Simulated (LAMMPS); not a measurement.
Melts of Cu (fcc) with 25 % of Cu sites Ni cooled to 300 K at several rates.

Method: classical MD, pair style eam/alloy, file CuNi.eam.alloy (LAMMPS).

```
cooling rate (K/s)  energy above the crystal         state                  density  coordination number of Cu by Ni       rough cost
------------------  ------------------------  ------------  -----------------------  -------------------------------  ---------------
1e+12                          0.058 eV/atom  part-ordered  8.53 g/cm³ (one sample)         3.15 (counted to 3.22 Å)  60 core-minutes
1e+13                          0.021 eV/atom  crystallised  8.64 g/cm³ (one sample)         3.00 (counted to 3.10 Å)   9 core-minutes
1e+14                          0.085 eV/atom         glass  8.44 g/cm³ (one sample)         3.27 (counted to 3.34 Å)   9 core-minutes
```

Costs are rough and include melting and analysis.

The sample cooled at 1e+12 K/s is still far from a clean crystal: its energy and density lie between those of the crystallised sample and the glass. With one sample per rate, its higher energy than at 1e+13 K/s reflects how each run happened to freeze, not a trend with cooling rate.

Caution (rows 1e+12; 1e+13): the cell keeps the atom count and shape of the starting crystal, which eases freezing.
